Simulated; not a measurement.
Consider InP in the zinc blende structure (space group F-43m, No. 216; a = 5.960 Å). Axes: x, y, z lie along the cube axes.

The values are results of PBE (plane waves to 420 eV, PAW, no spin-orbit coupling), not measurements.

Modification: uniaxial strain ε_zz = −0.50 %, all other strain components held at zero, atoms relaxed at fixed cell.

Q: Predict the stress tensor and what it implies for the stiffness.

A: Stress of the strained cell less that of the base (GPa, compression positive):
```
   0.23    0.00    0.00
   0.00    0.23    0.00
   0.00    0.00    0.44
```

Then −Δσ_ii/ε with ε = -0.0050 gives relaxed-ion elastic constants: C33 ≈ 87 GPa.

Whether these cells are dynamically stable was not tested.

The program is an electronic-structure code.
